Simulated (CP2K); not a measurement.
# The k-point mesh tested at two smearing widths on La (Fm-3m, 1 atom in the cell)

```yaml
crystal:
  lattice:
    - [3.77499, 0.00000, 0.00000]
    - [1.88749, 3.26924, 0.00000]
    - [1.88749, 1.08974, 3.08226]
  atoms:
    - { symbol: La, position: [0.00000, 0.00000, 0.00000] }
```

Base method: LDA (Pade form), GPW, DZVP-MOLOPT-SR-GTH basis, GTH-PADE potentials (GTH_POTENTIALS) in CP2K.

Base settings: CUTOFF = 500 Ry; REL_CUTOFF = 60 Ry; SMEAR/METHOD = FERMI_DIRAC; ELECTRONIC_TEMPERATURE = 1160.45 K; KPOINTS/SCHEME = MONKHORST-PACK 5 5 5; XC_FUNCTIONAL = PADE; La/BASIS_SET = DZVP-MOLOPT-SR-GTH-q11; La/POTENTIAL = GTH-PADE-q11; METHOD = GPW; EPS_DEFAULT = 1e-10.

**The k-point mesh**

Moved along: GAMMA_CENTERED.

The second cell is the first with its lattice scaled by 0.98.

Only quantities that move along the ladder and can be compared are tabulated.

```tsv
KPOINTS/SCHEME	free energy less the last step's (meV/atom)	energy of the compressed cell less the first (meV/atom)	pressure (GPa)
MONKHORST-PACK 2 2 2	-1862.59	-199.46	-14.63
MONKHORST-PACK 4 4 4	99.78	-13.49	-1.61
MONKHORST-PACK 5 5 5	61.61	-10.34	-1.62
MONKHORST-PACK 7 7 7	-11.96	-24.52	-2.53
MONKHORST-PACK 8 8 8	0.00	-23.85	-2.44
```

Coarsest KPOINTS/SCHEME that holds the energy of the compressed cell less the first within 2 meV/atom of the last step, with all finer ones: MONKHORST-PACK 7 7 7; the step before is off by 14 meV/atom.

Coarsest KPOINTS/SCHEME that holds the free energy within 5 meV/atom: not settled: the last two steps still differ by 12 meV/atom, over half the tolerance, so the ladder does not show it.

Coarsest KPOINTS/SCHEME that holds the pressure within 0.5 GPa of the last step, with all finer ones: MONKHORST-PACK 7 7 7; the step before is off by 0.82 GPa.

**The k-point mesh at a smearing width of 0.02 eV**

In this ladder: ELECTRONIC_TEMPERATURE = 232.09 K. Moved along: GAMMA_CENTERED.

Only quantities that move along the ladder and can be compared are tabulated.

```tsv
KPOINTS/SCHEME	free energy less the last step's (meV/atom)	pressure (GPa)
MONKHORST-PACK 4 4 4	86.25	-1.70
MONKHORST-PACK 5 5 5	79.31	-1.41
MONKHORST-PACK 6 6 6	-11.03	-2.29
MONKHORST-PACK 8 8 8	-3.62	-2.54
MONKHORST-PACK 10 10 10	0.00	-2.02
```

Coarsest KPOINTS/SCHEME that holds the pressure within 0.2 GPa: not settled: the last two steps still differ by 0.51 GPa, over half the tolerance, so the ladder does not show it.

Coarsest KPOINTS/SCHEME that holds the free energy within 5 meV/atom: not settled: the last two steps still differ by 3.6 meV/atom, over half the tolerance, so the ladder does not show it.

On the base run: the starting cell comes from a database of computed structures (which also holds hypothetical and non-ambient phases and stackings), without a prior relaxation at this level. Its lattice was rescaled by up to half a per cent. Values carry the incompleteness of an atom-centred basis. Without a gap this mesh is coarse (it stands for a supercell whose shortest vector is 19 Å).
